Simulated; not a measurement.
Structure of molten Si24O51Sc2 (periodic cell): The frame is taken from the liquid, at a set temperature of 3500 K (mean kinetic temperature of the stretch 3546 K), run with the CHGNet potential and a short-range wall. O atoms were pushed apart under 1.9 Å during the dynamics, to hinder bonds among them. The volume is set by the preparation, not predicted. It is a model cell: composition and starting density were chosen by hand, and all elements were melted together. The stretch lasted under a few ps.

```xyz
77
Lattice="10.4835 0.0000 0.0000 0.0000 10.4835 0.0000 0.0000 0.0000 10.4835" Properties=species:S:1:pos:R:3 pbc="T T T"
Si     3.4296     3.1558     5.3341
Si     0.1983     6.6805     5.9614
Si     6.1662     0.2732     6.6603
Si     9.2749     4.1853     5.6168
Si     0.6898    10.4531     1.1515
Si     3.9124     0.2234     3.7512
Si     5.3641     6.2044     3.5553
Si     5.6639     9.2109     2.9699
Si     7.6632     7.0970     9.5439
Si     1.2714     4.0174     7.0698
Si     4.4869     2.6976     2.6037
Si     1.0500     9.8411     8.4057
Si     8.4354     1.7630     4.7086
Si     7.4081     2.0847     9.3398
Si     9.5559     8.2587     1.5223
Si     9.8908     0.1430     3.6454
Si     6.5427     5.4328     6.0493
Si     2.8222     6.4275     5.0124
Si     5.8788     4.7152     9.1411
Si    10.2693     2.1485     9.0057
Si     8.1719     8.0472     6.6488
Si     4.2499     5.1068     0.9297
Si     7.2962     0.8589     1.7938
Si     3.1528     0.3704     6.1965
O      2.9342     3.4280     7.0271
O      2.8381     5.7504     0.9436
O      0.6347     7.1570     1.2420
O      5.6903     0.1003     4.2096
O      7.6316     1.0355     0.1596
O      3.0374     9.7346     4.8496
O      7.1794     1.3831     5.8358
O      5.1536     5.1113     2.1877
O      6.3023     7.5155     3.2035
O      1.7437     0.4781     7.2463
O      9.6610     9.2390     3.0688
O      8.3509     3.3980     4.5849
O      9.7826     9.7196     0.8172
O      8.6492     7.6336     0.3231
O      0.1476     3.6010     5.9020
O      3.8899     7.1434     6.0841
O      2.3476     4.7936     4.9928
O      4.9165     5.4244    10.0735
O     10.1771     0.3254     8.4139
O      8.5732     1.1112     2.9376
O      7.1807     6.8448     5.8398
O      3.9997     3.3846     1.0717
O      5.6348     4.9691     4.8616
O      0.1856     3.6132     8.3402
O      5.5456     5.3247     7.6171
O      2.1996     1.6543     5.0995
O      0.7711     0.2397     2.7220
O      7.2573     9.2947     6.2285
O      4.5564     1.1803     6.2509
O      7.9838     4.4894     6.6334
O      3.4374     1.5068     2.9552
O      7.0232     9.7092     2.1257
O      9.8447     8.1984     6.3324
O      8.5123     7.8820     8.3329
O      1.4230     7.2164     4.9763
O      3.8705     6.6634     3.8010
O      7.3728     5.2039     9.5142
O      4.2528     9.3164     2.5097
O      1.8275     8.3407     8.3177
O      0.3096     1.3422    10.4515
O      1.1247     5.8972     7.3596
O      6.1830     3.0960     9.1573
O      1.8861     9.3746     0.6983
O      8.8416     2.6939     8.5420
O      4.9390     9.7502     7.2459
O      9.6042     5.6813     5.0057
O      4.4656     3.3310     3.9999
O      6.0575     7.6103     9.3504
O      9.8099     0.8959     5.1339
O      6.8285     0.7934     8.3985
O      6.1168     2.2427     2.1618
Sc     4.3782     7.9325     7.8243
Sc     2.3282     7.4304    10.4564
```

Level of theory: PBE, scalar-relativistic without spin-orbit coupling (plane waves to 420 eV, PAW). Sampling: the zone centre alone; Fermi-Dirac width 0.1 eV; no spin polarisation.

What static pressure (without the ions' kinetic part) does the frame have on this sampling and cutoff?

-5.76 GPa

Predict the force on each atom.


```json
[
 {"atom": "Si1", "Fx": "-4.83", "Fy": "-0.57", "Fz": "-0.23"},
 {"atom": "Si2", "Fx": "0.27", "Fy": "0.65", "Fz": "-0.01"},
 {"atom": "Si3", "Fx": "2.59", "Fy": "0.21", "Fz": "2.76"},
 {"atom": "Si4", "Fx": "-5.28", "Fy": "4.89", "Fz": "0.46"},
 {"atom": "Si5", "Fx": "1.21", "Fy": "0.42", "Fz": "-4.00"},
 {"atom": "Si6", "Fx": "0.63", "Fy": "-3.75", "Fz": "0.69"},
 {"atom": "Si7", "Fx": "-0.53", "Fy": "-2.39", "Fz": "-1.13"},
 {"atom": "Si8", "Fx": "8.30", "Fy": "-1.64", "Fz": "2.93"},
 {"atom": "Si9", "Fx": "-2.47", "Fy": "-0.65", "Fz": "-0.40"},
 {"atom": "Si10", "Fx": "0.66", "Fy": "2.53", "Fz": "0.49"},
 {"atom": "Si11", "Fx": "1.94", "Fy": "-0.31", "Fz": "-7.21"},
 {"atom": "Si12", "Fx": "0.69", "Fy": "1.47", "Fz": "-2.76"},
 {"atom": "Si13", "Fx": "-4.16", "Fy": "-0.03", "Fz": "2.63"},
 {"atom": "Si14", "Fx": "-0.66", "Fy": "-3.88", "Fz": "-4.05"},
 {"atom": "Si15", "Fx": "4.22", "Fy": "-0.61", "Fz": "-1.34"},
 {"atom": "Si16", "Fx": "2.20", "Fy": "0.95", "Fz": "-0.88"},
 {"atom": "Si17", "Fx": "2.26", "Fy": "-2.73", "Fz": "6.90"},
 {"atom": "Si18", "Fx": "1.60", "Fy": "-0.88", "Fz": "1.05"},
 {"atom": "Si19", "Fx": "4.98", "Fy": "-1.22", "Fz": "-4.68"},
 {"atom": "Si20", "Fx": "0.88", "Fy": "-3.82", "Fz": "1.55"},
 {"atom": "Si21", "Fx": "-0.41", "Fy": "0.42", "Fz": "1.32"},
 {"atom": "Si22", "Fx": "-3.16", "Fy": "-5.12", "Fz": "1.91"},
 {"atom": "Si23", "Fx": "-2.40", "Fy": "1.75", "Fz": "-1.17"},
 {"atom": "Si24", "Fx": "-3.75", "Fy": "1.07", "Fz": "-1.25"},
 {"atom": "O25", "Fx": "-1.48", "Fy": "0.43", "Fz": "-0.67"},
 {"atom": "O26", "Fx": "-1.36", "Fy": "2.72", "Fz": "-0.87"},
 {"atom": "O27", "Fx": "-2.28", "Fy": "1.97", "Fz": "-0.04"},
 {"atom": "O28", "Fx": "-3.00", "Fy": "-2.39", "Fz": "-2.42"},
 {"atom": "O29", "Fx": "0.18", "Fy": "1.45", "Fz": "2.75"},
 {"atom": "O30", "Fx": "1.33", "Fy": "2.14", "Fz": "0.73"},
 {"atom": "O31", "Fx": "1.99", "Fy": "0.78", "Fz": "-2.43"},
 {"atom": "O32", "Fx": "3.70", "Fy": "3.10", "Fz": "4.66"},
 {"atom": "O33", "Fx": "-1.36", "Fy": "1.36", "Fz": "0.14"},
 {"atom": "O34", "Fx": "2.89", "Fy": "-2.68", "Fz": "0.82"},
 {"atom": "O35", "Fx": "-3.11", "Fy": "-7.06", "Fz": "0.13"},
 {"atom": "O36", "Fx": "0.67", "Fy": "-3.50", "Fz": "-2.70"},
 {"atom": "O37", "Fx": "-0.62", "Fy": "0.03", "Fz": "-0.93"},
 {"atom": "O38", "Fx": "-2.00", "Fy": "-1.41", "Fz": "0.71"},
 {"atom": "O39", "Fx": "4.35", "Fy": "-2.61", "Fz": "1.45"},
 {"atom": "O40", "Fx": "-0.82", "Fy": "-0.27", "Fz": "2.25"},
 {"atom": "O41", "Fx": "2.10", "Fy": "-0.89", "Fz": "0.63"},
 {"atom": "O42", "Fx": "-1.93", "Fy": "1.62", "Fz": "-0.72"},
 {"atom": "O43", "Fx": "0.69", "Fy": "-0.38", "Fz": "0.13"},
 {"atom": "O44", "Fx": "-0.03", "Fy": "1.08", "Fz": "1.97"},
 {"atom": "O45", "Fx": "1.74", "Fy": "2.79", "Fz": "0.95"},
 {"atom": "O46", "Fx": "0.16", "Fy": "-0.16", "Fz": "2.14"},
 {"atom": "O47", "Fx": "0.58", "Fy": "2.92", "Fz": "-2.54"},
 {"atom": "O48", "Fx": "5.92", "Fy": "-0.34", "Fz": "-0.12"},
 {"atom": "O49", "Fx": "0.74", "Fy": "-0.19", "Fz": "-2.30"},
 {"atom": "O50", "Fx": "4.40", "Fy": "1.93", "Fz": "1.79"},
 {"atom": "O51", "Fx": "1.19", "Fy": "3.25", "Fz": "1.12"},
 {"atom": "O52", "Fx": "-0.42", "Fy": "1.58", "Fz": "0.54"},
 {"atom": "O53", "Fx": "0.79", "Fy": "2.79", "Fz": "-0.65"},
 {"atom": "O54", "Fx": "-1.46", "Fy": "1.07", "Fz": "-0.45"},
 {"atom": "O55", "Fx": "0.00", "Fy": "-1.58", "Fz": "-1.90"},
 {"atom": "O56", "Fx": "-1.00", "Fy": "1.55", "Fz": "-0.75"},
 {"atom": "O57", "Fx": "-0.16", "Fy": "-2.97", "Fz": "-1.31"},
 {"atom": "O58", "Fx": "-1.29", "Fy": "-1.60", "Fz": "-1.04"},
 {"atom": "O59", "Fx": "-1.30", "Fy": "0.13", "Fz": "0.30"},
 {"atom": "O60", "Fx": "-0.97", "Fy": "0.33", "Fz": "-1.55"},
 {"atom": "O61", "Fx": "2.55", "Fy": "4.31", "Fz": "0.90"},
 {"atom": "O62", "Fx": "-5.30", "Fy": "1.96", "Fz": "-0.78"},
 {"atom": "O63", "Fx": "-0.18", "Fy": "1.89", "Fz": "1.64"},
 {"atom": "O64", "Fx": "1.01", "Fy": "1.57", "Fz": "0.85"},
 {"atom": "O65", "Fx": "-1.75", "Fy": "-1.98", "Fz": "-2.94"},
 {"atom": "O66", "Fx": "-1.35", "Fy": "1.27", "Fz": "0.96"},
 {"atom": "O67", "Fx": "-0.11", "Fy": "1.75", "Fz": "-1.29"},
 {"atom": "O68", "Fx": "-5.01", "Fy": "-2.47", "Fz": "3.25"},
 {"atom": "O69", "Fx": "-1.49", "Fy": "-2.47", "Fz": "0.46"},
 {"atom": "O70", "Fx": "2.01", "Fy": "1.97", "Fz": "1.49"},
 {"atom": "O71", "Fx": "-1.44", "Fy": "0.80", "Fz": "4.94"},
 {"atom": "O72", "Fx": "0.48", "Fy": "0.27", "Fz": "-0.50"},
 {"atom": "O73", "Fx": "-0.90", "Fy": "-0.30", "Fz": "-2.28"},
 {"atom": "O74", "Fx": "-0.73", "Fy": "-0.03", "Fz": "-2.56"},
 {"atom": "O75", "Fx": "1.02", "Fy": "-2.90", "Fz": "0.23"},
 {"atom": "Sc76", "Fx": "1.91", "Fy": "0.10", "Fz": "-1.23"},
 {"atom": "Sc77", "Fx": "-4.36", "Fy": "0.56", "Fz": "3.46"}
]
```
(forces in eV/Å)
